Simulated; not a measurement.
A computed series for PtS: response to strain

The parent structure is PtS (space group P4_2/mmc, No. 131).

```xyz
4
Lattice="3.4751 0.0000 0.0000 0.0000 3.4751 0.0000 0.0000 0.0000 6.0673" Properties=species:S:1:pos:R:3 pbc="T T T"
Pt     0.0000     1.7376     0.0000
Pt     1.7376     0.0000     3.0336
S      0.0000     0.0000     1.5168
S      0.0000     0.0000     4.5505
```

Cartesian axes are those of the cell as printed.

Strains are applied to the cell and any free atomic positions relax.

All numbers come from PBEsol (PAW, scalar-relativistic without spin-orbit coupling).

Notes on the quantities. pressure: mean of the normal stresses, compression positive; energy relative to the base: free energy F.

```json
[
 {"change": "base", "pressure": "-0.01 GPa", "band gap": "0.52 eV", "electron mass": "0.82 mₑ along c, 1.4 mₑ across (at M)", "energy relative to the base": "0 meV/atom", "volume per atom": "18.32 Å³"},
 {"change": "uniaxial strain ε_xx = +0.60 %", "pressure": "-0.82 GPa", "band gap": "0.49 eV", "electron mass": "0.82 mₑ along z, 1.3 mₑ across (at M)", "energy relative to the base": "+0.4 meV/atom", "volume per atom": "18.43 Å³"},
 {"change": "uniaxial strain ε_xx = +1.20 %", "pressure": "-1.61 GPa", "band gap": "0.45 eV", "electron mass": "1.2 mₑ along x, 1.3 mₑ along y, 0.83 mₑ along z (at M)", "energy relative to the base": "+1.7 meV/atom", "volume per atom": "18.54 Å³"},
 {"change": "uniaxial strain ε_xx = +1.80 %", "pressure": "-2.37 GPa", "band gap": "0.42 eV", "electron mass": "1.2 mₑ along x, 1.3 mₑ along y, 0.84 mₑ along z (at M)", "energy relative to the base": "+3.8 meV/atom", "volume per atom": "18.65 Å³"},
 {"change": "uniaxial strain ε_xx = +2.40 %", "pressure": "-3.10 GPa", "band gap": "0.38 eV", "electron mass": "1.1 mₑ along x, 1.3 mₑ along y, 0.84 mₑ along z (at M)", "energy relative to the base": "+6.7 meV/atom", "volume per atom": "18.76 Å³"},
 {"change": "uniaxial strain ε_xx = +3.00 %", "pressure": "-3.81 GPa", "band gap": "0.34 eV", "electron mass": "1.1 mₑ along x, 1.3 mₑ along y, 0.85 mₑ along z (at M)", "energy relative to the base": "+10 meV/atom", "volume per atom": "18.87 Å³"}
]
```

Spin-orbit coupling, missing from the scalar runs, can matter with Pt. Effective masses come from finite differences of ±0.01 Å⁻¹. Whether these cells are dynamically stable was not tested.
